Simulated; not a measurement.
Most stable of the computed structures of the (111)A surface of zinc-blende InAs (In plane on top) against the chemical potentials. Δμ(H) counts from half an H2 molecule at 0 K; Δμ(In) runs from -0.48 eV (As-rich) to 0 (In-rich), a span set by the bulk's formation energy. Candidates: 2x2 In vacancy; 2x2 In adatom started at T1, which slid to an H3 site (2 In–In bonds formed); H on every top atom [spin start, no net moment]; As trimer, 2x2; 2x2 with 1 H on 4 top atoms; In trimer, 2x2 (2 In–In bonds formed; like top atoms buckled by 1.1 Å); 2x2 As adatom at T1; 2x2 In adatom at H3; 2x2 As adatom at T4; 2x2 with 2 H on 4 top atoms [spin, 0.5 μB a cell]; 2x2 As adatom at H3; 2x2 In adatom at T4; 2x2 with 3 H on 4 top atoms; relaxed from the ideal In-terminated 1x1 (like top atoms buckled by 1.6 Å) [spin start, no net moment]; 2x2 cell from a buckled start [spin start, no net moment]. Reservoirs: In: tetragonal indium, As: rhombohedral As. These are constructed structures in small cells; real faces may alloy, dewet or reconstruct in larger ones, and not all known structures of the face are among them. Slabs of about 15 Å with all that they carry, Fermi-Dirac smearing of 0.025 eV. Bottom of the slabs: H caps. Relaxed from the named starts with such symmetry as they have, on meshes of like density; energies extrapolated to zero smearing; no spin-orbit coupling, no U. Spin-polarised runs, if any, are marked in brackets, and their order is one that fits the cell; the others ran without spin.

These are PBE (plane waves to 420 eV, PAW) values and carry that method's errors.

| Δμ(H) (eV) | Δμ(In) = -0.48 eV | Δμ(In) = -0.36 eV | Δμ(In) = -0.24 eV | Δμ(In) = -0.12 eV | Δμ(In) = 0.00 eV |
|---|---|---|---|---|---|
| -2.0 | As trimer, 2x2 | 2x2 In vacancy | 2x2 In vacancy | 2x2 In vacancy | 2x2 In vacancy |
| -1.5 | As trimer, 2x2 | 2x2 In vacancy | 2x2 In vacancy | 2x2 In vacancy | 2x2 In vacancy |
| -1.0 | As trimer, 2x2 | 2x2 In vacancy | 2x2 In vacancy | 2x2 In vacancy | 2x2 In vacancy |
| -0.5 | As trimer, 2x2 | 2x2 In vacancy | 2x2 In vacancy | 2x2 In vacancy | 2x2 In vacancy |
| 0.0 | As trimer, 2x2 | 2x2 In vacancy | 2x2 In vacancy | 2x2 In vacancy | 2x2 In vacancy |
